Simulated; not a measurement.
Starting structure for the (111) surface of ScAl3 in its 1x1 cell (cut with top plane 3 Al + Sc, bottom plane 3 Al + Sc), outermost plane spacing 2.37 Å in the ideal cut.

```
CELL_PARAMETERS angstrom
      5.80708     0.00000     0.00000
     -2.90354     5.02908     0.00000
      0.00000     0.00000    30.50000
ATOMIC_POSITIONS crystal
  Al 0.33333 0.16667 0.26681
  Al 0.83333 0.16667 0.26681
  Al 0.83333 0.66667 0.26681
  Sc 0.33333 0.66667 0.26681
  Al 0.66667 0.83333 0.34454
  Al 0.16667 0.83333 0.34454
  Al 0.16667 0.33333 0.34454
  Sc 0.66667 0.33333 0.34454
  Al 0.00000 0.50000 0.42227
  Al 0.50000 0.50000 0.42227
  Al 0.50000 0.00000 0.42227
  Sc 0.00000 0.00000 0.42227
  Al 0.33333 0.16667 0.50000
  Al 0.83333 0.16667 0.50000
  Al 0.83333 0.66667 0.50000
  Sc 0.33333 0.66667 0.50000
  Al 0.66667 0.83333 0.57773
  Al 0.16667 0.83333 0.57773
  Al 0.16667 0.33333 0.57773
  Sc 0.66667 0.33333 0.57773
  Al 0.00000 0.50000 0.65546
  Al 0.50000 0.50000 0.65546
  Al 0.50000 0.00000 0.65546
  Sc 0.00000 0.00000 0.65546
  Al 0.33333 0.16667 0.73319
  Al 0.83333 0.16667 0.73319
  Al 0.83333 0.66667 0.73319
  Sc 0.33333 0.66667 0.73319
```

These are PBE (plane waves to 420 eV, PAW) values and carry that method's errors.

Model: 28-atom slab, Al21Sc7, 14.2 Å thick at the start, 8x8x1 mesh, Fermi-Dirac 0.1 eV, dipole correction, all atoms relaxed; symmetry of the start imposed; no spin, no spin-orbit, no U.

Question: Which atoms move most when this structure relaxes, how far, and what energy is gained?

Answer: the energy falls by 0.24 eV. Moves over a fifth of the largest (Å, atoms counted from 1):

```csv
atom,Δx,Δy,Δz
Al1,-0.02,-0.01,-0.15
Al2,0.02,-0.01,-0.15
Al3,0.00,0.02,-0.15
Al25,0.02,0.01,0.15
Al26,-0.02,0.01,0.15
Al27,0.00,-0.02,0.15
Al5,0.03,0.01,-0.06
Al6,-0.03,0.01,-0.06
Al7,0.00,-0.03,-0.06
Al21,-0.03,-0.01,0.06
Al22,0.03,-0.01,0.06
Al23,0.00,0.03,0.06
```

Path of the relaxation:

| step | E − E_final (eV) | largest force component (eV/Å) |
|---|---|---|
| 1 | 0.240 | 0.776 |
| 2 | 0.129 | 0.687 |
| 3 | 0.002 | 0.034 |
| 4 | 0.002 | 0.034 |
| 5 | 0.000 | 0.008 |
